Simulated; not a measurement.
# ZnS with two functionals, x(Ge) = 0.75, 8 atoms, P-4m2

Take ZnS in the zinc blende structure (space group F-43m, No. 216; a = 5.443 Å) as the base.

(Cell as relaxed with PBE.)

Levels (PAW): PBE (420 eV, spin-orbit coupling left out); PBEsol (420 eV, no spin-orbit coupling).

Each level relaxes its own structure.

```
base                      PBE    PBEsol
-------------------  --------  --------
volume per atom      20.16 Å³  19.21 Å³
lattice parameter a   5.443 Å   5.357 Å
band gap              2.02 eV   2.09 eV
```

Now apply this change: Ge replaces 75.0 % of the Zn, ordered in a cell of 8 atoms (starting symmetry P-4m2) and fully relaxed.

```tsv
quantity	PBE	PBEsol
mixing energy (to 0.01 eV only: unlike meshes or grids) (against an end that may be hypothetical)	+0.03 eV/atom	[?]
shortest interatomic distance	2.392 Å	[?]
band gap	zero	[?]
```

Given the PBE results, estimate those of PBEsol.


- mixing energy (to 0.01 eV only: unlike meshes or grids) (against an end that may be hypothetical), PBEsol: +0.02 eV/atom
- shortest interatomic distance, PBEsol: 2.314 Å
- band gap, PBEsol: zero

PBE's mixing energy lies 0.01 eV/atom above PBEsol's; PBE's shortest interatomic distance lies 0.078 Å above PBEsol's (3.4 %); the two agree on the band gap. The two levels end in clearly different cell shapes (a soft spacing or a collapse), which may drive these differences. Neither level is exact; PBEsol is the comparison here, not a measurement.

These are small ordered cells, not random alloys; other orderings at the same x differ. No phonon test of stability was made. The final runs are not spin-polarised. Under x(Ge) = 0.75, 8 atoms, P-4m2 the cell changed shape so far that it is another structure. Gaps under 0.05 eV, about the width of the smearing, are given as zero. The zero or small gap of ZnGe3S4 and GeS can change with the level of theory.
